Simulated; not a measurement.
Start from a 12-atom supercell of Cs in the bcc (W type) structure (space group Im-3m, No. 229; a = 6.0106 Å) at its relaxed geometry.

Method: PBEsol, scalar-relativistic without spin-orbit coupling.

Base values:

The mean distance from the defect site to its nearest host atoms is 5.21 Å.

One thing is altered: one Cs atom is replaced by Ce, atoms relaxed at fixed cell, starting from a slightly rattled geometry.

Tabulated Pauling electronegativity and covalent radius: Cs 0.79, 2.44 Å; Ce 1.12, 2.04 Å.

Question: What does the calculation give for the mean distance from the defect site to its nearest host atoms after the change?

Answer: The mean distance from the defect site to its nearest host atoms shrinks by 0.225 Å (5.21 Å → 4.98 Å).

Question: What does the calculation give for the largest displacement of a host atom from its site in the perfect cell after the change?

Answer: The largest displacement of a host atom from its site in the perfect cell is 0.38 Å.

The magnetic state is the one reached from the starting moments; the real material's order can differ, and small cells can't hold many antiferromagnetic ones. Open 4f shells without U are poorly described, and the f state was not checked. In so small a cell the defect repeats every few ångströms: this is an ordered compound, not a dilute defect. Spin-polarised in the final run: Ce on a Cs site; the other runs are not. The defect cell is spin-polarised and ends with 3.6 μB, a fractional moment that hangs on the mesh and smearing.
